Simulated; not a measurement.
S on the 1x1 (100) surface of rock-salt MgO (cut with top plane Mg + O), one in a 1x1 cell, started at the site 'top Mg'

Host crystal: rock-salt MgO, with a band gap (PBE, scalar-relativistic without spin-orbit coupling).

Computed with PBE (plane waves to 420 eV, PAW).

Model: 9-atom slab, 6.4 Å thick at the start under the adsorbate (thin: gaps and levels are the slab's own), 6x6x1 mesh, Fermi-Dirac 0.01 eV, dipole correction, 4 atoms held, the rest relaxed; symmetry of the start imposed; spin-polarised, no spin-orbit, no U, no dispersion correction. The slab shows no gap over 0.04 eV on its mesh. The starting moment vanished. At the end it is bonded to Mg. In PBE it is, or lies within 0.03 eV of, the lowest of the starts that converged.

```json
{
  "adsorption energy against ⅛ S8(g)": "150 kJ/mol",
  "work_function_of_the_top_face": "6.99 eV",
  "change_of_the_step_from_the_bottom_to_the_top_vacuum_level_against_the_clean_slab": "2.02 eV",
  "energy_released_by_relaxation": "0.11 eV",
  "height of the binding atom over the mean of the host atoms within 0.3 Å of the top one": "5.141 bohr",
  "nearest_host_atoms_of_the_binding_atom": "Mg at 2.67 Å, O at 3.49 Å",
  "largest_move_of_a_host_atom": "0.10 Å",
  "cost": "very roughly 2.1 core-minutes"
}
```

A negative adsorption energy means that the adsorbate is more stable on the surface than in its reference.
